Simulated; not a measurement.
Structure of molten Si24O49Zn (periodic cell): The frame is taken from the liquid, at a set temperature of 3500 K (mean kinetic temperature of the stretch 3662 K), run with the CHGNet potential and a short-range wall. O atoms were pushed apart under 1.9 Å during the dynamics, to hinder bonds among them. The volume is set by the preparation, not predicted. It is a model cell: composition and starting density were chosen by hand, and all elements were melted together. The stretch lasted under a few ps.

```
CELL_PARAMETERS angstrom
     10.36299     0.00000     0.00000
      0.00000    10.36299     0.00000
      0.00000     0.00000    10.36299
ATOMIC_POSITIONS crystal
  Si 0.32953 0.44098 0.59866
  Si 0.19746 0.74190 0.28236
  Si 0.49007 0.31915 0.95076
  Si 0.11940 0.01581 0.88479
  Si 0.17413 0.23694 0.22517
  Si 0.08153 0.69922 0.83503
  Si 0.52485 0.10028 0.27129
  Si 0.54596 0.76543 0.52920
  Si 0.75057 0.96807 0.46707
  Si 0.73413 0.25165 0.95688
  Si 0.10050 0.65360 0.57098
  Si 0.29895 0.99967 0.15788
  Si 0.72882 0.60776 0.14486
  Si 0.51191 0.03261 0.57892
  Si 0.47084 0.66942 0.26643
  Si 0.42231 0.36706 0.32812
  Si 0.71305 0.23464 0.67150
  Si 0.84538 0.53795 0.87167
  Si 0.31943 0.17153 0.75445
  Si 0.94664 0.10165 0.33481
  Si 0.97612 0.13732 0.07152
  Si 0.80372 0.35945 0.24757
  Si 0.97374 0.57961 0.30129
  Si 0.59033 0.49796 0.73034
  O  0.72415 0.17622 0.82828
  O  0.65926 0.02213 0.31500
  O  0.33815 0.21398 0.91647
  O  0.80243 0.60728 0.00127
  O  0.19915 0.52415 0.58983
  O  0.71470 0.43585 0.13835
  O  0.71127 0.82470 0.51337
  O  0.17481 0.72787 0.44327
  O  0.44552 0.09097 0.43028
  O  0.48662 0.51203 0.27863
  O  0.91728 0.42931 0.30908
  O  0.83035 0.22252 0.09484
  O  0.05353 0.86193 0.88556
  O  0.07490 0.25303 0.11333
  O  0.36293 0.41124 0.44853
  O  0.39688 0.42464 0.01383
  O  0.57092 0.62840 0.58438
  O  0.18897 0.07953 0.75703
  O  0.58363 0.20507 0.99102
  O  0.42770 0.49412 0.68926
  O  0.48485 0.79270 0.38604
  O  0.21286 0.87267 0.21507
  O  0.83606 0.36947 0.90474
  O  0.00356 0.11034 0.91671
  O  0.64444 0.35922 0.64994
  O  0.56653 0.27229 0.28966
  O  0.94823 0.62465 0.83859
  O  0.87187 0.20960 0.60733
  O  0.89808 0.99508 0.44141
  O  0.31707 0.68602 0.16235
  O  0.86327 0.65330 0.21783
  O  0.46231 0.96840 0.19260
  O  0.09444 0.64169 0.23591
  O  0.59043 0.67745 0.17779
  O  0.15111 0.71798 0.70518
  O  0.97071 0.63605 0.47692
  O  0.20726 0.03293 0.03005
  O  0.49058 0.88830 0.60739
  O  0.08473 0.19760 0.33697
  O  0.58568 0.44779 0.89013
  O  0.32234 0.16235 0.24549
  O  0.43184 0.08077 0.69495
  O  0.29780 0.29069 0.67421
  O  0.15279 0.62197 0.96249
  O  0.66841 0.10082 0.60102
  O  0.81168 0.23386 0.33927
  O  0.71950 0.58502 0.74383
  O  0.00699 0.02326 0.17828
  O  0.26754 0.37691 0.24012
  Zn 0.29577 0.53529 0.06244
```

Level of theory: PBE, scalar-relativistic without spin-orbit coupling (plane waves to 420 eV, PAW). Sampling: the zone centre alone; Fermi-Dirac width 0.1 eV; no spin polarisation.

Task: What static pressure (without the ions' kinetic part) does the frame have on this sampling and cutoff?

Result: -0.38 GPa

Task: Give the forces on the atoms.

Result: 
| atom | Fx | Fy | Fz |
|---|---|---|---|
| Si1 | -4.49 | -4.14 | -0.51 |
| Si2 | 2.01 | -2.15 | 2.10 |
| Si3 | -5.83 | 3.10 | -0.74 |
| Si4 | 1.15 | -3.26 | -0.10 |
| Si5 | 6.44 | 4.09 | 0.42 |
| Si6 | 1.98 | 1.40 | 9.51 |
| Si7 | -0.14 | -0.42 | 5.47 |
| Si8 | 2.85 | -0.27 | 0.19 |
| Si9 | -3.94 | 1.32 | -1.75 |
| Si10 | 2.69 | 2.53 | 0.47 |
| Si11 | 3.10 | -1.88 | -4.44 |
| Si12 | 0.55 | -0.02 | 0.54 |
| Si13 | 1.39 | -1.51 | -3.04 |
| Si14 | -0.74 | 4.52 | -3.81 |
| Si15 | -3.27 | -0.21 | 1.05 |
| Si16 | 2.39 | 0.12 | -8.59 |
| Si17 | 10.22 | -4.68 | 0.92 |
| Si18 | -10.80 | -6.73 | 0.49 |
| Si19 | -0.20 | -1.98 | 4.65 |
| Si20 | 0.48 | 3.53 | -1.09 |
| Si21 | -0.29 | 1.30 | -1.25 |
| Si22 | -3.09 | -4.32 | -2.50 |
| Si23 | -2.75 | 1.14 | 3.95 |
| Si24 | -0.38 | -0.11 | -1.43 |
| O25 | 0.10 | -1.28 | -4.16 |
| O26 | 2.35 | -0.93 | 2.25 |
| O27 | 3.34 | 0.46 | -2.97 |
| O28 | -2.79 | 1.46 | 2.58 |
| O29 | -1.68 | 0.22 | -0.50 |
| O30 | 0.65 | 1.13 | 3.00 |
| O31 | -0.35 | 1.40 | -0.52 |
| O32 | 2.30 | 1.63 | -1.42 |
| O33 | 2.20 | -1.01 | 1.47 |
| O34 | -0.87 | -0.66 | 1.29 |
| O35 | 4.46 | 4.01 | 0.91 |
| O36 | 0.15 | -1.56 | -1.51 |
| O37 | 1.49 | 0.72 | -1.01 |
| O38 | -0.60 | 0.88 | -2.47 |
| O39 | -1.69 | 0.66 | 7.36 |
| O40 | 3.46 | -4.04 | -0.40 |
| O41 | -0.67 | -0.10 | -0.56 |
| O42 | -0.32 | -1.34 | 1.10 |
| O43 | 0.74 | 0.44 | 2.91 |
| O44 | 4.43 | 1.55 | 4.10 |
| O45 | -1.05 | -3.48 | -2.65 |
| O46 | 0.46 | 5.54 | -0.11 |
| O47 | 0.40 | 2.91 | -0.41 |
| O48 | -2.47 | 0.91 | 2.15 |
| O49 | -3.62 | 4.63 | -0.27 |
| O50 | -3.82 | -1.01 | -0.33 |
| O51 | 6.11 | 4.11 | -4.65 |
| O52 | -3.03 | 1.36 | 1.34 |
| O53 | 2.09 | 0.34 | -1.12 |
| O54 | 3.18 | 0.24 | 5.04 |
| O55 | -2.08 | 0.20 | 1.39 |
| O56 | -2.34 | 1.86 | -1.83 |
| O57 | -0.56 | -1.80 | -1.27 |
| O58 | 4.98 | 1.41 | -3.05 |
| O59 | -0.36 | 0.99 | -3.65 |
| O60 | -0.37 | -1.67 | -0.77 |
| O61 | 1.39 | -0.90 | -0.13 |
| O62 | -0.01 | -3.57 | 0.47 |
| O63 | -3.68 | -2.84 | 4.50 |
| O64 | -0.75 | -2.57 | -1.66 |
| O65 | -2.54 | -4.30 | -2.90 |
| O66 | -0.99 | 2.16 | 2.38 |
| O67 | -0.58 | 5.17 | -4.09 |
| O68 | -0.14 | 1.09 | -2.43 |
| O69 | -3.14 | -5.01 | -3.14 |
| O70 | 1.71 | -3.07 | -0.23 |
| O71 | 3.08 | -0.96 | 2.90 |
| O72 | -3.33 | 1.25 | 2.43 |
| O73 | -0.27 | -0.99 | 0.35 |
| Zn74 | -4.26 | 2.98 | -0.23 |
(forces in eV/Å)
